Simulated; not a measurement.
# Point defect Si on the C site + C on the Si site (Si_C+C_Si) in metastable 2H silicon carbide

These are PBE, PAW (plane waves to 420 eV) values and carry that method's errors. The supercell holds 96 host sites (3×2×2 repeats of the eight-atom orthorhombic cell), with a 2×2×2 shifted k-point sampling for the final energies. Sites at the start: the C site; Si 1.89 Å away. Finite-size correction: monopole term and site-potential alignment. Dielectric constants: PBE linear response of the host. Host gap at this level: 2.31 eV. A cell of this size leaves errors of a few tenths of an eV. PBE underestimates the host's gap, which shifts levels and can delocalise carriers. Spin–orbit coupling is left out. Each state is the lowest found from its start.

Formation energies E_f are given with the Fermi level at the valence-band maximum. No atoms are exchanged, so E_f doesn't depend on chemical potentials.

```csv
charge,moment (μB),largest move off a lattice site (Å),image correction with alignment (eV),"E_f, C-rich (eV)","E_f, Si-rich (eV)"
+1†,1.0,0.32,0.14,–,–
0,not spin-polarised,0.30,0.00,5.40,5.40
−1*,1.0,0.32,–,–,–
```

* At this level the carrier isn't localised at the defect: at charge −1 electrons occupy the conduction band. Such a state is shallow or no state of the defect, and this cell gives it no level.

† Not settled in this cell, so no level is given: charge +1: level within 0.1 eV of a band edge or past it.

Flagged in the runs: a host whose relaxation on this sampling wasn't shown to rest.

All states together cost around 40 core-minutes (rough).
